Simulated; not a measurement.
Worked example: relaxation of cell and atoms of YbCdNi₄ (F-43m, 6 atoms in the cell).

Level of theory: LDA (PW92), PAW files made with PBE (plane waves).

```
CELL_PARAMETERS angstrom
     -2.44150     2.44150     3.45282
      2.44150    -2.44150     3.45282
      2.44150     2.44150    -3.45282
ATOMIC_POSITIONS crystal
  Yb 0.25000 0.75000 0.50000
  Cd 0.00000 0.00000 0.00000
  Ni 0.12515 0.37505 0.75010
  Ni 0.62495 0.37505 0.24990
  Ni 0.62495 0.87485 0.24990
  Ni 0.62495 0.37505 0.75010
```

Reference input (self-consistent single point, DFT, LDA (PW92), plane waves, PAW files made with PBE): kpoints.mp_grid.grid = 8 8 8; hamiltonian.xc = lda; hamiltonian.pseudopotentials = {kind: paw} (the program's default PAW files); scf.occupations.method = gaussian; scf.occupations.width = 0.0073 Ry. This run's input differs from it in these lines:

```diff
@@ -19,2 +19,4 @@
   occupations: { method: gaussian, width: 0.0073 Ry }
+relax:
+  cell: {}
 output:
```

Log, with long lists cut:

```
   [... SCF lines of the steps left out ...]
relax step   1: F+E_penalty+E_count = -44774.02945296 eV  Δ(F+E_penalty+E_count) = +0.000e0 eV  max|allowed force component| = 1.224e-1 eV/Å  Δτ_max = 0.0000 Å  P = -6.535 GPa  Ω = 82.328 Å³  (13 SCF iters, dr2 threshold 1.00e-7 eV, accepted)
relax step   2: F+E_penalty+E_count = -44774.10679569 eV  Δ(F+E_penalty+E_count) = -7.734e-2 eV  max|allowed force component| = 9.589e-2 eV/Å  Δτ_max = 0.0025 Å  P = -0.975 GPa  Ω = 79.227 Å³  energy of the carried Pulay correction = +1.276e-3 eV  [...]
relax step   3: F+E_penalty+E_count = -44774.10945217 eV  Δ(F+E_penalty+E_count) = -2.656e-3 eV  max|allowed force component| = 4.280e-2 eV/Å  Δτ_max = 0.0029 Å  P = +0.128 GPa  Ω = 78.687 Å³  energy of the carried Pulay correction = +1.503e-3 eV  [...]
relax step   4: F+E_penalty+E_count = -44774.10968536 eV  Δ(F+E_penalty+E_count) = -2.332e-4 eV  max|allowed force component| = 1.953e-4 eV/Å  Δτ_max = 0.0023 Å  P = +0.000 GPa  Ω = 78.749 Å³  energy of the carried Pulay correction = +1.477e-3 eV  [...]
relax step   5: F+E_penalty+E_count = -44774.10838941 eV  Δ(F+E_penalty+E_count) = +1.296e-3 eV  max|allowed force component| = 2.928e-4 eV/Å  Δτ_max = 0.0000 Å  P = -0.009 GPa  Ω = 78.749 Å³  stress off target by 8.71e-3 GPa  SCF on the basis [...]
basis re-selected at this cell: Δ(F+E_penalty+E_count) = +1.296e-3 eV, ΔP = -0.009 GPa vs the last step
the relaxation is at rest under the 24 symmetry operations that the run kept from its start: a minimum is not shown …
Free energy (F): -44774.108389 eV
Internal energy: -44774.066546 eV  (E = F + TS)
E sigma→0 (E₀):  -44774.087468 eV
Entropy (-TS):   -0.041843 eV (-6.974 meV/atom)
Fermi energy:    18.425284 eV
--- Forces (eV/Å), atoms counted from 1 ---
  atom   1  Yb    -0.00000000    -0.00000000     0.00000000
   [... lines left out ...]
  cell:  # Å, volume = 78.7490 Å³
   [... lines left out ...]
    - { symbol: Ni, position: [0.12321411821776096, 0.37440470607258697, 0.7488094121451739] }
    - { symbol: Ni, position: [0.625595293927413, 0.37440470607258697, 0.25119058785482606] }
    - { symbol: Ni, position: [0.625595293927413, 0.8767858817822389, 0.25119058785482606] }
    - { symbol: Ni, position: [0.625595293927413, 0.3744047060725869, 0.748809412145174] }
```

The run converged.  The full log also holds: “iter 5 did not close the SCF: its close was put off for the readings that it lacked (scf_convergence_deferred on its scf_iter line)”.

Summary of the result:
* **Free energy E − TS (on the zero of these files)**: -44774.1084 eV
* **Fermi level (on the code's own zero)**: 18.43 eV
* **Pressure**: -0.01 GPa
* **Final cell**: a = b = c = 4.811 Å, α = β = 120.00°, γ = 90.00°
* **Final volume per atom**: 13.12 Å³
* **Relaxation steps**: 5

The starting cell comes from a database of computed structures (which also holds hypothetical and non-ambient phases and stackings), without a prior relaxation at this level. Spin polarisation is off. The relaxation keeps the symmetry of its start, so its end need not be a minimum. The program's pressure includes its estimate of the finite-basis (Pulay) stress.

Cost on one core of a shared machine: roughly 2 min.

Keys are those of the program.
